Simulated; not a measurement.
## Element substitutions in hypothetical zinc blende RhSb

Take RhSb in the zinc blende structure (space group F-43m, No. 216; a = 5.8539 Å; a hypothetical phase, not in the database extracts checked) as the base.

Each row replaces one element on all its sites; cell and atoms are relaxed.

All numbers come from Kohn–Sham DFT with the r2SCAN functional, run with PAW and 500 eV plane waves, no SOC.

Candidates:
(a) Rh → W
(b) Sb → Re
(c) Rh → Ru

Before the change:

Lattice parameter a: 11.062 bohr

Q: Order them by lattice parameter a, highest first.

A: (a) Rh → W (11.542 bohr), (c) Rh → Ru (11.067 bohr), (b) Sb → Re (10.399 bohr)

No symmetry-breaking start was tried, so stability is untested. As relaxed here, WSb, ReRh and RuSb are hypothetical phases, not in the database extracts checked. All final runs are without spin polarisation. An odd electron count without spin: WSb and RuSb.
